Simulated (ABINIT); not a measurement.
**A self-consistent single point of KYTe₂ (R-3m, 4 atoms in the cell) with ABINIT**

Computed with LDA (PW92), norm-conserving pseudopotentials (PseudoDojo nc-sr-04 LDA standard) (plane waves; ABINIT).

This input was run:

```
# KYTe2, PseudoDojo nc-sr-04 LDA standard
pp_dirpath "./"
pseudos "K.upf, Y.upf, Te.upf"
acell 3*1.0
rprim
         4.2602419421    2.4596523464   15.4797368216
        -4.2602419421    2.4596523464   15.4797368216
        -0.0000000000   -4.9193031498   15.4797370667
natom 4
ntypat 3
znucl 19 39 52
typat 1 2 3 3
xcart
         0.0000000000    0.0000007715   23.2196053549
         0.0000000000    0.0000000000    0.0000000000
         0.0000000000    0.0000004063   12.2292553091
         0.0000000000    0.0000011367   34.2099554008
ecut 41
occopt 3
tsmear 0.05 eV
nband 34
kptopt 1
ngkpt 3 3 3
nshiftk 1
shiftk 0 0 0
nstep 50
tolvrs 1.0e-12
prtwf 0
prtden 0
prtvol 1
enunit 1
```

Output, abridged:

```
 Symmetries : space group R-3 m (#166); Bravais hR (rhombohedral)

 -outvars: echo values of preprocessed input variables --------
            acell      1.0000000000E+00  1.0000000000E+00  1.0000000000E+00 Bohr
             ecut      4.10000000E+01 Hartree
           enunit           1
              ixc       -1012
         kptrlatt        3    0    0      0    3    0      0    0    3
          kptrlen      2.55614517E+01
            natom           4
            nband          34
            ngfft          96      96      96
             nkpt           6
            nstep          50
             nsym          12
           ntypat           3
           occopt           3
            rprim      4.2602419421E+00  2.4596523464E+00  1.5479736822E+01
                      -4.2602419421E+00  2.4596523464E+00  1.5479736822E+01
                      -0.0000000000E+00 -4.9193031498E+00  1.5479737067E+01
          spgroup         166
           tolvrs      1.00000000E-12
           tsmear      1.83746627E-03 Hartree
            typat      1  2  3  3
             xred      5.0000000000E-01  5.0000000000E-01  5.0000000000E-01
                      -1.0766850374E-12 -1.0766850374E-12 -1.0767312967E-12
                       2.6333900000E-01  2.6333900000E-01  2.6333900000E-01
                       7.3666100000E-01  7.3666100000E-01  7.3666100000E-01
            znucl       19.00000   39.00000   52.00000

== DATASET  1 ==================================================================

 Real(R)+Recip(G) space primitive vectors, cartesian coordinates (Bohr,Bohr^-1):
 R(1)=  4.2602419  2.4596523 15.4797368  G(1)=  0.1173642  0.0677603  0.0215335
 R(2)= -4.2602419  2.4596523 15.4797368  G(2)= -0.1173642  0.0677603  0.0215335
 R(3)=  0.0000000 -4.9193031 15.4797371  G(3)=  0.0000000 -0.1355205  0.0215335
 Unit cell volume ucvol=  9.7324622E+02 bohr^3
 Angles (23,13,12)=  3.04117706E+01  3.04117706E+01  3.04117706E+01 degrees

 getcut: wavevector=  0.0000  0.0000  0.0000  ngfft=  96  96  96
         ecut(hartree)=     41.000   => boxcut(ratio)=   2.05087

12 -1012 2 -1 2170                            pspcod,pspxc,lmax,lloc,mmax
     nproj     2     2     2     0

12 -1012 2 -1 1724                            pspcod,pspxc,lmax,lloc,mmax
     nproj     2     2     2     0

12 -1012 3 -1 1278                            pspcod,pspxc,lmax,lloc,mmax
     nproj     3     2     2     2

   5.15226944E+03                                ecore*ucvol(ha*bohr**3)

_setup2: Arith. and geom. avg. npw (full set) are   12204.926   12204.913

--- !BeginCycle
solver: {iscf: 7, nstep: 50, nline: 4, wfoptalg: 0, }
tolerances: {tolvrs: 1.00E-12, }
...

     iter   Etot(hartree)      deltaE(h)  residm     vres2
 ETOT  1  -278.77554611017    -2.788E+02 8.584E-01 5.970E+02
 ETOT  2  -280.09160474562    -1.316E+00 4.570E-02 8.077E+02
 ETOT  3  -280.09962485113    -8.020E-03 9.545E-03 2.048E+02
 ETOT  4  -280.10086366988    -1.239E-03 3.553E-03 1.649E+01
 ETOT  5  -280.10094845376    -8.478E-05 1.404E-03 1.022E+00
 ETOT  6  -280.10095473634    -6.283E-06 7.641E-04 4.084E-02
   [... 4 lines left out ...]
 ETOT 11  -280.10095584440     1.580E-11 3.539E-05 2.165E-08
 ETOT 12  -280.10095584442    -1.455E-11 1.569E-05 3.011E-09
 ETOT 13  -280.10095584442    -2.217E-12 9.807E-06 1.268E-10
 ETOT 14  -280.10095584442    -1.080E-12 4.245E-06 7.872E-12
 ETOT 15  -280.10095584444    -1.660E-11 2.710E-06 8.696E-13

 At SCF step   15       vres2   =  8.70E-13 < tolvrs=  1.00E-12 =>converged.

 Cartesian components of stress tensor (hartree/bohr^3)
  sigma(1 1)=  8.93779054E-05  sigma(3 2)=  5.25751317E-13
  sigma(2 2)=  8.93779055E-05  sigma(3 1)=  0.00000000E+00
  sigma(3 3)=  1.06895308E-04  sigma(2 1)=  0.00000000E+00

 ----iterations are completed or convergence reached----

 reduced coordinates (array xred) for    4 atoms
       0.499999999999      0.499999999999      0.499999999999
      -0.000000000001     -0.000000000001     -0.000000000001
       0.263338999998      0.263338999998      0.263338999998
       0.736661000000      0.736661000000      0.736661000000
 cartesian forces (eV/Angstrom) at end:
    1     -0.00000000000000     0.00000000000000     0.00000000000000
    2     -0.00000000000000     0.00000000000000     0.00000000000000
    3      0.00000000000000     0.00000000988584     0.29762193684241
    4     -0.00000000000000    -0.00000000988584    -0.29762193684241
 frms,max,avg= 1.2150365E-01 2.9762194E-01   0.000E+00  0.000E+00  0.000E+00 e/A
 length scales=  1.000000000000  1.000000000000  1.000000000000 bohr
              =  0.529177208590  0.529177208590  0.529177208590 angstroms
 Fermi (or HOMO) energy (eV) =   4.26714   Average Vxc (eV)=  -9.06596
 Eigenvalues (   eV  ) for nkpt=   6  k points:
 kpt#   1, nband= 34, wtk=  0.03704, kpt=  0.0000  0.0000  0.0000 (reduced coord)
 -39.12727  -31.79866  -31.79866  -31.79860  -31.79860  -31.79222  -31.79207  -31.78538
 -31.78538  -31.78501  -31.78501  -26.05637  -19.15022  -19.08761  -19.08761   -9.79788
  -9.73323   -9.73323   -6.90156   -6.17458    0.42025    2.10372    2.10372    3.22560
   3.61507    3.61507    5.65015    5.65015    5.70451    6.20559    7.48019    7.48019
   7.54411    9.00764
 prteigrs : prtvol=0 or 1, do not print more k-points.

--- !EnergyTerms
comment             : Components of total free energy in Hartree
kinetic             :  1.35060064990325E+02
hartree             :  7.70066939971754E+01
xc                  : -6.25374218922429E+01
Ewald energy        : -1.54214727018605E+02
psp_core            :  5.29390131174341E+00
local_psp           : -2.31627781606149E+02
non_local_psp       : -4.90816856043684E+01
internal            : -2.80100955822122E+02
'-kT*entropy'       : -2.23144948239754E-08
total_energy        : -2.80100955844436E+02
total_energy_eV     : -7.62193462903587E+03
band_energy         : -3.46123501890454E+01
...

-Cartesian components of stress tensor (GPa)         [Pressure= -2.8014E+00 GPa]
- sigma(1 1)=  2.62958832E+00  sigma(3 2)=  1.54681352E-08
- sigma(2 2)=  2.62958832E+00  sigma(3 1)=  0.00000000E+00
- sigma(3 3)=  3.14496802E+00  sigma(2 1)=  0.00000000E+00

 Calculation completed.
```

The run converged in 15 iterations.

The starting cell comes from a database of computed structures (which also holds hypothetical and non-ambient phases and stackings), without a prior relaxation at this level. Its lattice was rescaled by up to half a per cent.

Cost on one core of a shared machine: roughly 6 min.
